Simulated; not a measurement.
Consider a (110) superlattice of 8 layers of AlSb and 4 of MgTe (both in the zinc blende type), in-plane lattice that of AlSb; the cell holds Al8Sb8Mg4Te4 (MgTe held in this type, which need not be the stable form); the substrate's cell, relaxed on its own mesh, departs from cubic by 0.1 %.

Level of theory: PBE (plane waves to 420 eV, PAW). Spin–orbit coupling is left out; with elements this heavy it can move edges by tenths of an eV. Its k-point mesh 6×4×1, Fermi–Dirac width 0.01 eV.

Question: Predict its period and gap.

Answer: 
```
Item                                                                 Result
------------------------------------------------------------------  -------
period                                                              27.22 Å
in-plane lattice vector                                             4.404 Å
PBE gap of the superlattice over the mesh and listed points off it  1.30 eV
```
